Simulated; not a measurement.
Output of an unnamed-code run (abridged):

```
WARN dft: RAYON_NUM_THREADS=1 ignored (pool sized by the plan → 1); use --threads N
basis.fft_grid_basis auto: the FFT boxes are laid along the combinations [[1, 0, -1], [0, 1, -1], [0, 0, 1]] of the cell's own vectors, 3.704, 3.704 and 13.098 …
Pseudopotentials: kind: paw
Pseudopotential: Mg, paw, valence charge 10
Pseudopotential: Al, paw, valence charge 3
Pseudopotential: S, paw, valence charge 6
Crystal: 7 atoms, lattice volume = 153.543 Å³
Basis set: ecut = 420.4159175005146 eV, 3025 PW (Γ), FFT grids on a1−a3, a2−a3, a3, exchange–correlation on 50×50×180 points (8 copies of the dense FFT grid, shifted against one another)
Bands: 27, of which v1, the nominal top of the filled ones, is band 20 counted from 1 (19 counted from 0)
Symmetry: 6 space group operations
Space group: R3m (ITA 160), of the structure as read, at distance tolerance 5.4e-5 Å
k-points: 65 of 512 (time reversal used)
PAW frozen core: Mg, regenerated for the run's functional, and the local potential with it
PAW frozen core: Al, regenerated for the run's functional, and the local potential with it
PAW frozen core: S, regenerated for the run's functional, and the local potential with it
Initial density: superposition of atomic densities (neutral atoms: chi_scale 0, normalization atom), corrected by the library's trained network
Initial wavefunctions: pseudopotential atomic-orbital guess
Eigensolver: davidson
Functional: x = pbesol(κ = 0.804, μ = 0.12345679012345678), c = pbesol(β = 0.046)
SCF iter   1: F=—  HF=-6508.915916 eV  |F-HF|=—  |Δ(HF+E_count)|=         —  Δρ=3.51e-3  dr2=3.26e-2  ethr=1.77e-3  ⟨swp⟩=7.0  Hψ=9402  notcnv=0
all-band conjugate gradients solve this SCF's bands
preconditioner: auto → Resta (q_TF=auto, 2.180 Å⁻¹)
SCF iter   2: F=—  HF=-6508.907958 eV  |F-HF|=—  |Δ(HF+E_count)|=   7.96e-3  Δρ=1.59e-3  dr2=5.94e-3  ethr=8.16e-5  ⟨swp⟩=2.8  Hψ=3377  notcnv=0  defer=166
SCF iter   3: F=—  HF=-6508.906930 eV  |F-HF|=—  |Δ(HF+E_count)|=   1.03e-3  Δρ=3.69e-4  dr2=3.58e-4  ethr=1.48e-5  ⟨swp⟩=2.1  Hψ=2677  notcnv=0  defer=173
SCF iter   4: F=—  HF=-6508.906993 eV  |F-HF|=—  |Δ(HF+E_count)|=   6.32e-5  Δρ=1.19e-4  dr2=4.14e-5  ethr=8.94e-7  ⟨swp⟩=2.0  Hψ=2418  notcnv=0  defer=173
SCF iter   5: F=—  HF=-6508.906909 eV  |F-HF|=—  |Δ(HF+E_count)|=   8.42e-5  Δρ=3.73e-5  dr2=3.83e-6  ethr=1.04e-7  ⟨swp⟩=2.0  Hψ=2530  notcnv=0  defer=173
SCF iter   6: F=—  HF=-6508.906916 eV  |F-HF|=—  |Δ(HF+E_count)|=   6.64e-6  Δρ=1.35e-5  dr2=7.10e-7  ethr=9.59e-9  ⟨swp⟩=2.2  Hψ=2510  notcnv=0  defer=173
SCF iter   7: F=-6508.906917 eV  HF=-6508.906917 eV  |F-HF|=1.31e-7  |Δ(HF+E_count)|=   8.70e-7  Δρ=4.38e-6  dr2=6.63e-8  ethr=2.50e-10  ⟨swp⟩=8.7  Hψ=9067  notcnv=0
SCF 1 converged in 7 iterations: F = -6508.906917 eV  dr2 = 6.63e-8
SCF converged after 7 iterations
Free energy (F): -6508.906917 eV
Harris-Foulkes:  -6508.906917 eV  (|F-HF|=1.31e-7)
Internal energy: -6508.906917 eV  (E = F + TS)
E sigma→0 (E₀):  -6508.906917 eV
Fermi energy:    5.350715 eV
--- Per-component energies (eV) ---
  E_band       = -392.132638
  E_kinetic    = 552.355330
  E_local      = -3556.876513  (includes V_loc(G=0)·N_el)
  E_nonlocal   = 229.863931
  E_hartree    = 1441.693338
  E_xc         = -493.397522
  E_vxc        = -446.895857  (∫ρ·V_xc dr)
  E_paw        = -3527.501030  (= ΣΔE_a)
  E_vpaw       = -53.973766  (= ΣTr[D̂ρ^β])
  E_aug_tail   = 0.000002  (compensation charges beyond the density's cutoff)
  E_ewald      = -1155.389389
  E_core_change = 0.344938  (= ΣΔE_core)
  E_smearing   = -0.000000  (= −TS)
  E_closure    = 0.000000  (closes the sum)
  Σ components = -6508.906917   (vs F -6508.906917, Δ=0.00e0)
--- Forces (eV/Å), atoms counted from 1 ---
  atom   1  Mg     0.00000000    -0.00000001    -0.42356743
  atom   2  Al     0.00000000     0.00000000     0.05276566
  atom   3  Al     0.00000000     0.00000000     0.08577166
  atom   4  S      0.00000000    -0.00000000    -0.03231748
  atom   5  S      0.00000000     0.00000000     0.00320765
  atom   6  S      0.00000000     0.00000001     0.25105042
  atom   7  S      0.00000000     0.00000000     0.06304137
  max |Σ_I F_I| component: 4.82e-5 eV/Å
--- Stress (GPa, compression-positive) ---
       -1.164508       0.000000       0.000000
        0.000000      -1.164508       0.000000
        0.000000       0.000000      -0.581858
  P = ⅓ Tr σ = -0.9703 GPa (-9.703 kbar)
  The stress holds the Pulay correction. Without it, at fixed plane waves, as pw.x and ABINIT print it: P = -0.9836 GPa
--- Band table (eV; the first three rows and the last of 65) ---
  k-point 0: bands = ["-69.6365", "-36.5874", "-36.5874", "-36.5657", "-9.5685", "-9.3737", "-8.1616", "-7.3078", "-1.2911", "0.0339", "1.3273", "1.9370", "1.9370", "2.1146", "2.1146", "2.9487", "3.8493", "3.8493", "4.4131", "4.4131", "6.2810", [...]
  k-point 1: bands = ["-69.6364", "-36.5882", "-36.5876", "-36.5656", "-9.4460", "-9.2528", "-8.0595", "-7.2459", "-1.1883", "0.0087", "1.1522", "1.3272", "1.4558", "1.7647", "1.9436", "2.9050", "3.2639", "3.6977", "3.8658", "4.3469", "7.0125", [...]
  k-point 2: bands = ["-69.6364", "-36.5900", "-36.5881", "-36.5654", "-9.1164", "-8.9278", "-7.7926", "-7.0998", "-1.1288", "-0.6101", "0.1586", "0.6780", "1.2423", "1.4047", "1.5853", "2.3369", "2.6687", "3.0430", "3.3822", "4.1628", "7.1040", [...]
  k-point 64: bands = ["-69.6365", "-36.5874", "-36.5874", "-36.5657", "-9.5644", "-9.3797", "-8.1554", "-7.3132", "-1.2038", "-0.2292", "1.7933", "1.9371", "1.9371", "2.1145", "2.1145", "2.5885", "3.8495", "3.8495", "4.4129", "4.4129", "6.4691", [...]
```

The structure:

```
CELL_PARAMETERS angstrom
      1.85204     1.06928    12.92226
     -1.85204     1.06928    12.92226
      0.00000    -2.13855    12.92226
ATOMIC_POSITIONS crystal
  Mg 0.00129 0.00129 0.00129
  Al 0.24200 0.24200 0.24200
  Al 0.75800 0.75800 0.75800
  S  0.11622 0.11622 0.11622
  S  0.88378 0.88378 0.88378
  S  0.29781 0.29781 0.29781
  S  0.70219 0.70219 0.70219
```

Q: Write an input that gives this output.

A: Other spellings and defaults could give the same log, and not every line can be read from it. The input that was run (DFT, PBEsol, plane waves, default PAW files made with PBE):

Unnamed-code input:
```yaml
# Mg(AlS2)2
crystal:
  lattice:
    - [1.852042, 1.069278, 12.922257]
    - [-1.852042, 1.069278, 12.922257]
    - [0.000000, -2.138554, 12.922257]
  atoms:
    - { symbol: Mg, position_ang: [0.000000, 0.000000, 0.050009] }
    - { symbol: Al, position_ang: [0.000000, 0.000000, 9.381559] }
    - { symbol: Al, position_ang: [-0.000000, 0.000002, 29.385212] }
    - { symbol: S, position_ang: [0.000000, 0.000000, 4.505474] }
    - { symbol: S, position_ang: [0.000000, 0.000002, 34.261297] }
    - { symbol: S, position_ang: [0.000000, 0.000001, 11.545132] }
    - { symbol: S, position_ang: [0.000000, 0.000001, 27.221639] }
basis:
  ecutwfc: 30.9 Ry
kpoints:
  mp_grid: { grid: [8, 8, 8] }
hamiltonian:
  xc: pbesol
  pseudopotentials: { kind: paw }
scf:
  occupations: { method: fermi_dirac, width: 0.0007 Ry }
output:
  forces: true
  eigenvalues: true
  stress: true
```

The starting cell comes from a database of computed structures (which also holds hypothetical and non-ambient phases and stackings), without a prior relaxation at this level. Its lattice was rescaled by up to half a per cent. One atom was moved a little off its site on purpose. The unnamed code's pressure includes its estimate of the finite-basis (Pulay) stress.

The unnamed code is a program for electronic structure.
